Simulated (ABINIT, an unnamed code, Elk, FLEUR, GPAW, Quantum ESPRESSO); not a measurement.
One structure in several programs: Mg₂Sn (Fm-3m, 3 atoms in the cell)

Self-consistent single point, at a second geometry (lattice scaled by 0.98). First geometry:

```
Mg2Sn
1.0
    0.00000     3.38068     3.38068
    3.38068     0.00000     3.38068
    3.38068     3.38068     0.00000
Mg Sn
2 1
Direct
  0.25000   0.25000   0.25000
  0.75000   0.75000   0.75000
  0.00000   0.00000   0.00000
```

Shared settings, as the unnamed code writes them: kpoints.mp_grid.grid = 9 9 9; scf.occupations.method = fermi_dirac; scf.occupations.width = 0.02 eV. Potentials and cutoffs stand in the table.

```
code                                                                                     model  ΔF from the first geometry (meV/atom)  pressure (GPa)         cutoff
----------------  ----------------------------------------------------------------------------  -------------------------------------  --------------  -------------
FLEUR                             PBE, all-electron FLAPW (FLEUR), scalar-relativistic valence                                   23.5               –  Kmax 4 1/bohr
ABINIT                PBE, norm-conserving pseudopotentials (PseudoDojo nc-sr-05 PBE standard)                                   24.1            4.16          42 Ha
Quantum ESPRESSO                             PBE, SSSP 1.1.2 efficiency (PBE) pseudopotentials                                   22.3            3.99          40 Ry
GPAW                                              PBE, GPAW PAW datasets PBE (gpaw-data 1.0.1)                                   22.4            3.98         850 eV
unnamed                                                                 PBE, default PAW files                                   23.7            4.11        default
Elk               PBE, all-electron FP-LAPW, Elk's shipped species files, default APW+lo basis                                   23.8               –        default
```

A dash marks a value that a program does not give, or that is left out as unsure.

The spread over the programs that give each value: ΔF from the first geometry within 1.8 meV/atom; pressure within 0.18 GPa.

FLEUR and Elk treat all electrons, but the usual bases taken here (sphere radii, linearisation, local orbitals, empty states) were not tested for convergence, so the values are no reference for the others. The unnamed code's pressure is given at a fixed set of plane waves, as the other plane-wave codes print theirs.

The starting cell has typed, rounded lattice constants, without a prior relaxation at this level. Its lattice was rescaled by a random factor within 2.5 % of one. For this run, on top of that: lattice scaled by 0.98.

Left out of this page: CP2K and SIESTA (unsound by tests on forces, stress, charge or solver warnings).

Keys are those of the unnamed code.
